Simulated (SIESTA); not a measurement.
Band structure of Ti (P1, 3 atoms in the cell).

```xyz
3
Lattice="4.5674 0.0000 0.0000 -2.2837 3.9555 0.0000 0.0000 0.0000 2.8262" Properties=species:S:1:pos:R:3 pbc="T T T"
Ti    -0.0111     0.0333     0.0753
Ti    -0.0279     2.5777     1.3970
Ti     2.3227     1.3445     1.3539
```

Method of the run: GGA PBEsol, numerical atomic orbitals TZP, PseudoDojo PBEsol standard norm-conserving potentials (rewritten from UPF to PSML) (SIESTA 5.4.2).

Settings: XC.functional = GGA; XC.authors = PBEsol; potentials = PseudoDojo PBEsol standard; PAO.BasisSize = TZP; PAO.EnergyShift = 0.005 Ry; MeshCutoff = 350 Ry; kgrid.MonkhorstPack = 5 5 7; OccupationFunction = FD; ElectronicTemperature = 0.136 eV; MaxSCFIterations = 150; SCF.Mixer.Method = Pulay; SCF.Mixer.Weight = 0.1; SCF.Mixer.History = 8; SCF.DM.Tolerance = 1.0E-04.

The starting cell comes from a database of computed structures (which also holds hypothetical and non-ambient phases and stackings), without a prior relaxation at this level. Its atoms were displaced at random from the sites of space group no. 191. Spin polarisation is off. Values carry the incompleteness of an atom-centred basis.

Levels in eV from the Fermi level, bands 15 to 20:
```tsv
point	15	16	17	18	19	20
Γ	-0.71	-0.62	-0.58	-0.55	0.02	0.67
M	-2.62	-0.63	-0.47	-0.26	0.27	0.64
K	-3.08	-0.47	-0.13	-0.05	0.14	0.45
A	-1.93	-1.66	-1.60	-1.55	0.82	1.22
L	-1.63	-1.23	-0.73	-0.64	0.28	0.81
H	-1.40	-1.07	-0.97	-0.93	0.32	0.70
```

Bands cross the Fermi level along this path, so the cell is metallic at this level.

Higher empty bands are left out: an atom-centred basis made for the valence describes them poorly.
